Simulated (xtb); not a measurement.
xtb 6.7.1, GFN2-xTB: CC1(C)c2cc(-c3ccccc3)sc2-c2sc(-c3ccc4c(c3)oc3ccccc34)cc21, 52 atoms. The geometry is a generated start, not checked to be a minimum at this level.

```json
{
 "run_flags": "--grad",
 "method": "GFN2-xTB",
 "--acc": "1 (default)",
 "--etemp (K)": "300 (default)",
 "basis_functions": "160",
 "valence_electrons": "154"
}
```

One run each on 1 thread. Values of broydamp tried: 0.02, 0.05, 0.1, 0.2, 0.4 (default), 0.6, 0.8, 1.

Predict the course of the SCC iterations along this series.

Fewest SCC iterations, within one of each other: 0.2 with 12, 0.4 (default) with 12, 0.6 with 13, 0.8 with 13. The count rises to 18 at 0.02. All converge to one solution.

| broydamp | SCC iterations | end |
|---|---|---|
| 0.02 | 18 | same solution |
| 0.05 | 16 | same solution |
| 0.1 | 15 | same solution |
| 0.2 | 12 | same solution |
| 0.4 (default) | 12 | same solution |
| 0.6 | 13 | same solution |
| 0.8 | 13 | same solution |
| 1 | 14 | same solution |
